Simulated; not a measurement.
**A computed series for TiC: response to strain**

Take TiC in the rock salt structure (space group Fm-3m, No. 225; a = 4.333 Å; relaxed with 0.1 eV smearing) as the base. Axes: x, y, z lie along the cube axes.

Strains are applied to the cell and any free atomic positions relax; under biaxial strain the out-of-plane vector relaxes too.

Calculations: PBE, PAW, 420 eV (without spin-orbit coupling).

Candidates:
(a) isotropic strain +5.07 %
(b) biaxial strain +2.22 %, plane normal [110], relaxed out of plane
(c) isotropic strain +4.47 %
(d) biaxial strain −0.28 %, plane normal [110], relaxed out of plane

Notes on the quantities. energy relative to the base: free energy F.

Question: Order them by energy relative to the base, highest first.

Answer: (a) isotropic strain +5.07 % (+158 meV/atom), (c) isotropic strain +4.47 % (+125 meV/atom), (b) biaxial strain +2.22 %, plane normal [110], relaxed out of plane (+16 meV/atom), (d) biaxial strain −0.28 %, plane normal [110], relaxed out of plane (+0.3 meV/atom)

A biaxial case was relaxed in a doubled cell and then solved in the primitive one. No phonon test of stability was made. The base started in Pnma and relaxed to Fm-3m at this level. All final runs are without spin polarisation.
